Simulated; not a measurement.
Reference: BAs (F-43m), PBE with spin-orbit coupling, rigid bands (plane waves, PAW); axes and stresses refer to this cell.

```yaml
crystal:
  lattice:
    - [0.00000, 2.38394, 2.38394]
    - [2.38394, 0.00000, 2.38394]
    - [2.38394, 2.38394, 0.00000]
  atoms:
    - { symbol: B, position: [0.00000, 0.00000, 0.00000] }
    - { symbol: As, position: [0.25000, 0.25000, 0.25000] }
```

* **electron conductivity mass**: 0.31 mₑ
* **band gap**: 1.12 eV
* **hole conductivity mass**: 0.35 mₑ

| Change | electron conductivity mass | band gap | hole conductivity mass |
|---|---|---|---|
| biaxial stress in (111) of 6.4 GPa (compression positive) | 0.31 mₑ | (withheld) | 0.33 mₑ |
| hydrostatic pressure of 12.8 GPa (compression positive) | 0.30 mₑ | (withheld) | 0.35 mₑ |
| hydrostatic pressure of 6.4 GPa (compression positive) | 0.31 mₑ | 1.07 eV | 0.35 mₑ |
| uniaxial stress along [001] of -16 GPa (compression positive) | (withheld) | 0.62 eV | (withheld) |
| uniaxial stress along [001] of 3.2 GPa (compression positive) | 0.31 mₑ | 0.90 eV | 0.32 mₑ |

Q: What belongs in the gaps?

A: 
- biaxial stress in (111) of 6.4 GPa (compression positive), band gap: 1.00 eV
- hydrostatic pressure of 12.8 GPa (compression positive), band gap: 1.04 eV
- uniaxial stress along [001] of -16 GPa (compression positive), electron conductivity mass: 0.31 mₑ
- uniaxial stress along [001] of -16 GPa (compression positive), hole conductivity mass: 0.28 mₑ

Masses are for dilute carriers at 300 K, harmonic means over directions unless an axis is named. Stresses and pressures are the targets of the relaxation.  The structure type is held under load, also where the real crystal would transform.
